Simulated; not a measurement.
Partial pair distribution functions of a relaxed model of amorphous Hf₁₆O₃₂, broadened by 0.06 Å; density 9.20 g/cm³. Method: PBE, scalar-relativistic without spin-orbit coupling (plane waves to 420 eV, PAW).

The cell was made by melting and quenching with the CHGNet potential and then relaxed with DFT. O atoms were pushed apart under 1.9 Å during the dynamics, to hinder bonds among them. The hot cell started wider than the set density and was brought back towards it in steps. It is the lowest in DFT energy of 8 quenches. It is a model cell: composition and starting density were chosen by hand, and all elements were melted together. No dispersion term was used. Its density started from a set value of 9.20 and ended at 9.20 g/cm³. The simulated quench (nominally 240 K/ps over its main leg) is rapid and tends to freeze in more defects than a deposited or slowly cooled glass has. One small periodic cell is one sample of the glass; other quenches scatter about these values. The volume was held where the preparation left it and the shape relaxed, at a PBE pressure of -2.2 GPa (tension). Stress components on the final sampling reach 2.2 GPa.

```json
[
 {"r (Å)": "1.75", "g Hf-O": "0.00", "g Hf-Hf": "0.00", "g O-O": "0.00"},
 {"r (Å)": "1.85", "g Hf-O": "0.17", "g Hf-Hf": "0.00", "g O-O": "0.00"},
 {"r (Å)": "1.95", "g Hf-O": "2.17", "g Hf-Hf": "0.00", "g O-O": "0.00"},
 {"r (Å)": "2.05", "g Hf-O": "5.83", "g Hf-Hf": "0.00", "g O-O": "0.00"},
 {"r (Å)": "2.15", "g Hf-O": "6.79", "g Hf-Hf": "0.00", "g O-O": "0.00"},
 {"r (Å)": "2.25", "g Hf-O": "3.99", "g Hf-Hf": "0.00", "g O-O": "0.01"},
 {"r (Å)": "2.35", "g Hf-O": "1.31", "g Hf-Hf": "0.00", "g O-O": "0.13"},
 {"r (Å)": "2.45", "g Hf-O": "0.47", "g Hf-Hf": "0.00", "g O-O": "0.66"},
 {"r (Å)": "2.55", "g Hf-O": "0.26", "g Hf-Hf": "0.00", "g O-O": "1.90"},
 {"r (Å)": "2.65", "g Hf-O": "0.10", "g Hf-Hf": "0.00", "g O-O": "2.74"},
 {"r (Å)": "2.75", "g Hf-O": "0.11", "g Hf-Hf": "0.00", "g O-O": "2.45"},
 {"r (Å)": "2.85", "g Hf-O": "0.18", "g Hf-Hf": "0.00", "g O-O": "2.47"},
 {"r (Å)": "2.95", "g Hf-O": "0.27", "g Hf-Hf": "0.00", "g O-O": "1.51"},
 {"r (Å)": "3.05", "g Hf-O": "0.38", "g Hf-Hf": "0.07", "g O-O": "1.35"},
 {"r (Å)": "3.15", "g Hf-O": "0.21", "g Hf-Hf": "0.96", "g O-O": "1.63"},
 {"r (Å)": "3.25", "g Hf-O": "0.21", "g Hf-Hf": "2.61", "g O-O": "1.41"},
 {"r (Å)": "3.35", "g Hf-O": "0.24", "g Hf-Hf": "3.47", "g O-O": "0.95"},
 {"r (Å)": "3.45", "g Hf-O": "0.33", "g Hf-Hf": "3.02", "g O-O": "0.74"},
 {"r (Å)": "3.55", "g Hf-O": "0.61", "g Hf-Hf": "2.00", "g O-O": "0.74"},
 {"r (Å)": "3.65", "g Hf-O": "0.56", "g Hf-Hf": "1.68", "g O-O": "0.56"},
 {"r (Å)": "3.75", "g Hf-O": "0.72", "g Hf-Hf": "1.58", "g O-O": "0.49"},
 {"r (Å)": "3.85", "g Hf-O": "1.00", "g Hf-Hf": "2.12", "g O-O": "0.80"},
 {"r (Å)": "3.95", "g Hf-O": "1.05", "g Hf-Hf": "2.26", "g O-O": "1.03"},
 {"r (Å)": "4.05", "g Hf-O": "1.06", "g Hf-Hf": "1.19", "g O-O": "1.15"}
]
```

Within 2.66 Å each Hf has 6.44 O neighbours on average.
